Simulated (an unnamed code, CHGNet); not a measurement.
# GaAsO4 (P3₁21, No. 152): properties by level of theory

```
level (code)            lattice constant a (Å)  c axis length (Å)
----------------------  ----------------------  -----------------
CHGNet 0.3.0 (CHGNet)                    5.061             11.662
CHGNet-r²SCAN (CHGNet)                     ___                ___
PBE (unnamed code)                               ___                ___
PBEsol (unnamed code)                            ___             11.469
```

**Question.** Some entries are withheld; supply them.

**Answer.** 
- CHGNet-r²SCAN (CHGNet), lattice constant a (Å): 4.907
- CHGNet-r²SCAN (CHGNet), c axis length (Å): 11.414
- PBE (unnamed code), lattice constant a (Å): 5.114
- PBE (unnamed code), c axis length (Å): 11.633
- PBEsol (unnamed code), lattice constant a (Å): 5.006

Caveats: the relaxation could not lower the start's symmetry, so the cell can be a saddle point above a distorted one (CHGNet 0.3.0, CHGNet-r²SCAN, PBE, PBEsol). The unnamed code's density-functional and Hartree–Fock values are scalar-relativistic unless marked +SOC, with PAW data made under PBE.

Computed values are for the static lattice.
